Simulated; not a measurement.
Rock-salt ZnO (high-pressure phase), treated with PBEsol (plane waves, PAW).

Numerical settings: plane-wave cutoff 520 eV, 14×14×14 k mesh, Fermi–Dirac smearing 0.01 eV, scalar-relativistic PAW data made under PBE.

Response to compression and expansion:

```json
[
 {"V (Å³/atom)": "9.111", "P (GPa)": "13.34", "direct gap at Γ (eV)": "2.864", "smallest gap on the k mesh (eV)": "1.182"},
 {"V (Å³/atom)": "9.305", "P (GPa)": "8.39", "direct gap at Γ (eV)": "2.670", "smallest gap on the k mesh (eV)": "1.076"},
 {"V (Å³/atom)": "9.499", "P (GPa)": "3.96", "direct gap at Γ (eV)": "2.485", "smallest gap on the k mesh (eV)": "0.976"},
 {"V (Å³/atom)": "9.693", "P (GPa)": "0.00", "direct gap at Γ (eV)": "2.309", "smallest gap on the k mesh (eV)": "0.881"},
 {"V (Å³/atom)": "9.887", "P (GPa)": "-3.55", "direct gap at Γ (eV)": "2.142", "smallest gap on the k mesh (eV)": "0.789"},
 {"V (Å³/atom)": "10.080", "P (GPa)": "-6.72", "direct gap at Γ (eV)": "1.983", "smallest gap on the k mesh (eV)": "0.702"},
 {"V (Å³/atom)": "10.274", "P (GPa)": "-9.57", "direct gap at Γ (eV)": "1.832", "smallest gap on the k mesh (eV)": "0.619"}
]
```

The fundamental gap (0.88 eV at the equilibrium volume, with added k points) lies elsewhere than Γ–Γ.

Note: the relaxation could not lower the start's symmetry, so the cell can be a saddle point above a distorted one.
